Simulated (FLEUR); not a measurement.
Worked example: self-consistent single point of MnPd (P4/mmm, 2 atoms in the cell) in FLEUR.

Level of theory: LDA (Vosko-Wilk-Nusair), all-electron FLAPW (FLEUR), scalar-relativistic valence run with FLEUR.

The change in words: lattice scaled by 0.98. Reference geometry:
```
CELL_PARAMETERS angstrom
      3.00107     0.00000     0.00000
      0.00000     3.00107     0.00000
      0.00000     0.00000     3.34348
ATOMIC_POSITIONS crystal
  Mn 0.00000 0.00000 0.00000
  Pd 0.50000 0.50000 0.50000
```
Moments meant for the start (each program seeds them in its own way; μB, in the order of the atoms Mn Pd): 4.0 0.0.

Reference input (self-consistent single point, DFT, LDA (Vosko-Wilk-Nusair), all-electron FLAPW (FLEUR), scalar-relativistic valence): Kmax = 4.2 1/bohr; GmaxXC = 16.8 1/bohr; xcFunctional = vwn; jspins = 2; l_soc = F; mode = hist; fermiSmearingEnergy = 0.00367493 Htr; mesh (inpgen div1-3) = 9 9 8; inpgen gamma flag = true; Gmax = 16.8 1/bohr; numbands = 0; maxIterBroyd = 40. This run's input differs from it in these lines:

```diff
@@ -3,5 +3,5 @@
 &input film=f /
-5.6712003808 0.0000000000 0.0000000000
-0.0000000000 5.6712003808 0.0000000000
-0.0000000000 0.0000000000 6.3182615032
+5.5577771291 0.0000000000 0.0000000000
+0.0000000000 5.5577771291 0.0000000000
+0.0000000000 0.0000000000 6.1918955172
 1.0
@@ -44,5 +44,5 @@
          <bravaisMatrix>
-            <row-1>    5.6712003808000002     0.0000000000000000     0.0000000000000000</row-1>
-            <row-2>    0.0000000000000000     5.6712003808000002     0.0000000000000000</row-2>
-            <row-3>    0.0000000000000000     0.0000000000000000     6.3182615031999996</row-3>
+            <row-1>    5.5577771290999998     0.0000000000000000     0.0000000000000000</row-1>
+            <row-2>    0.0000000000000000     5.5577771290999998     0.0000000000000000</row-2>
+            <row-3>    0.0000000000000000     0.0000000000000000     6.1918955171999999</row-3>
          </bravaisMatrix>
```

Output (repeated stretches shortened):

```
 Iteration:     1   Distance:      21.37171656 me/bohr^3
 Iteration:     2   Distance:      12.94040976 me/bohr^3
 Iteration:     3   Distance:       6.45624608 me/bohr^3
 Iteration:     4   Distance:       5.02029692 me/bohr^3
 Iteration:     5   Distance:       3.87496078 me/bohr^3
   [... 10 lines left out ...]
 Iteration:    16   Distance:       0.00017955 me/bohr^3
 Iteration:    17   Distance:       0.00016003 me/bohr^3
 Iteration:    18   Distance:       0.00004985 me/bohr^3
 Iteration:    19   Distance:       0.00000750 me/bohr^3
 Run finished successfully
 Stop message:
   Structural relaxation: Done

[file out, last iteration]
             iter=     20
[...]
          total density-effective poten   -1.0113207601E+04
          total charge density-energy d   -1.8966594412E+02
 Updated energy parameters for spin:           1
 Updated energy parameters for spin:           2
[...]
 fermi energy and band-weighting factors:

[...]
FERMIE:
          first approx. to ef    (T=0)  :   0.405054 htr   (energy of the highest occ. eigenvalue)
          number of occ. states  (T=0)  :       2340
          first approx. to seigv (T=0)  : -16.797010 htr
          sum of weights of occ. states :  31.016975
          sum of semicore charge        :   0.000000 e
FERHIS:  Fermi-Energy by histogram:
          bandgap                     :   0.000331 htr
   [... lines left out ...]
          charge neutrality (T=0)     :   0.016975    (zero if the highest occ. eigenvalue is "entirely" occupied)
     EF_NEWTON:  Adjust Fermi-Energy by Newton-Method.
 Direct bandgap for spin            1 :    3.9857056224351317E-002  Htr
 Direct bandgap for spin            2 :    6.0947216042018804E-003  Htr
 ---->    free energy=                     -6198.9074821668 htr
   [... lines left out ...]
 ***** TOTAL FORCES ON ATOMS *****
 TOTAL FORCE FOR ATOM TYPE=  1  X=  0.000   Y=  0.000   Z=  0.000
                       FX_TOT= 0.000000 FY_TOT= 0.000000 FZ_TOT= 0.000000
 TOTAL FORCE FOR ATOM TYPE=  2  X=  2.779   Y=  2.779   Z=  3.096
                       FX_TOT= 0.000000 FY_TOT= 0.000000 FZ_TOT= 0.000000
 Structural relaxation: Done
```

The run converged in 19 iterations. FLEUR gives forces in its relaxation mode, with a further iteration, so its stop message speaks of a relaxation. Against the reference run the free energy goes down by 39.0 meV/atom and the size of the net moment hardly changes (2.21 to 2.19 μB/atom).

The starting cell comes from a database of computed structures (which also holds hypothetical and non-ambient phases and stackings), without a prior relaxation at this level. For this run, on top of that: lattice scaled by 0.98. The run is ferromagnetic, since a cell with one Mn atom can't hold antiparallel Mn moments. Real MnPd is an antiferromagnet, so the net moment and the energy change belong to the ferromagnetic state, not to the ground state. Values depend on the basis (sphere radii, cutoffs, local orbitals), which need not be converged. The log's line on a gap gives a spacing of levels on this mesh, which the program prints for metals too.

Cost on one core of a shared machine: roughly 3 min.
